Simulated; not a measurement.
The reference is KF in the rock salt structure (space group Fm-3m, No. 225; a = 5.421 Å). Axes: x, y, z lie along the cube axes.

Computed with an electronic-structure code, PBE, PAW, cutoff 420 eV, without spin-orbit coupling.

Base values:

The valence-band top at Γ is 0.00, 0.00, 0.00 eV.

One thing is altered: tensor shear ε_xy = +0.29 % (engineering shear γ = 0.0058); the atoms relax in the strained cell.

Predict the new valence-band top at Γ.

The valence-band top at Γ (three highest levels, from the VBM) changes from 0.00, 0.00, 0.00 eV to 0.00, 0.00, -0.01 eV.

Estimate the effect on the stress.

The stress (xx, yy, zz, yz, xz, xy; compression positive) amounts to (0.00, 0.00, 0.00, 0.00, 0.00, -0.08) GPa.

The levels and masses belong to the bands next to the band gap. No phonon test of stability was made.
